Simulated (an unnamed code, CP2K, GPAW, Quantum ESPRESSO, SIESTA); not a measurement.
a (001) slab of AlCo (cut from a parent of space group no. 221; 6 atoms in the cell) computed with different codes at matched settings

Self-consistent single point, at a second geometry (lattice scaled in the plane by 0.98). First geometry:

```yaml
crystal:
  lattice:
    - [2.77485, 0.00000, 0.00000]
    - [0.00000, 2.77485, 0.00000]
    - [0.00000, 0.00000, 23.04850]
  atoms:
    - { symbol: Al, position: [0.00000, 0.00000, 0.40826] }
    - { symbol: Al, position: [0.00000, 0.00000, 0.53058] }
    - { symbol: Al, position: [0.00000, 0.00000, 0.65291] }
    - { symbol: Co, position: [0.50000, 0.50000, 0.34709] }
    - { symbol: Co, position: [0.50000, 0.50000, 0.46942] }
    - { symbol: Co, position: [0.50000, 0.50000, 0.59174] }
```

Shared settings, as the unnamed code writes them: kpoints.mp_grid.grid = 12 12 1; scf.occupations.method = gaussian; scf.occupations.width = 0.136 eV. Potentials and cutoffs stand in the table.

| code | model | ΔF from the first geometry (meV/atom) | largest force (eV/Å) | cutoff |
|---|---|---|---|---|
| CP2K | PBE, GPW, DZVP-MOLOPT-SR-GTH basis, GTH-PBE potentials (GTH_POTENTIALS) | 19.4 | 0.853 | grid 600 Ry |
| GPAW | PBE, GPAW PAW datasets PBE (gpaw-data 1.0.1) | 28.0 | 0.893 | 800 eV |
| unnamed code | PBE, default PAW files | 24.2 | 0.894 | default |
| SIESTA | GGA PBE, numerical atomic orbitals TZP, PseudoDojo PBE standard norm-conserving potentials (rewritten from UPF to PSML) | 17.6 | 0.936 | grid 300 Ry |
| Quantum ESPRESSO | PBE, PSlibrary ultrasoft (PBE) pseudopotentials | 24.9 | 0.886 | 50 Ry |

Size of the force on each atom (eV/Å): Sizes of forces hide their directions.

```
code                Al1    Al2    Al3    Co4    Co5    Co6
----------------  -----  -----  -----  -----  -----  -----
CP2K              0.853  0.382  0.732  0.185  0.156  0.532
GPAW              0.893  0.388  0.787  0.341  0.154  0.681
unnamed           0.894  0.388  0.701  0.247  0.153  0.675
SIESTA            0.936  0.437  0.718  0.069  0.136  0.574
Quantum ESPRESSO  0.886  0.391  0.728  0.271  0.152  0.668
```

On the unnamed code's run: spin polarisation is off. The two faces of this cut differ, and no dipole correction was used.

The spread over the programs that give each value: ΔF from the first geometry within 10.4 meV/atom; largest force within 0.083 eV/Å.

CP2K and SIESTA use small atom-centred bases, whose incompleteness enters pressures, forces and empty levels differently from a plane-wave cutoff. In the force vectors, CP2K (by 0.143) and SIESTA (by 0.202) lie more than 0.08 eV/Å from the median of the plane-wave programs.

The starting cell comes from a database of computed structures (which also holds hypothetical and non-ambient phases and stackings), without a prior relaxation at this level. The slab is cut from that crystal, and its faces are unrelaxed. Its lattice was rescaled in the plane by a random factor within 2.5 % of one. For this run, on top of that: lattice scaled in the plane by 0.98.

Keys are those of the unnamed code.
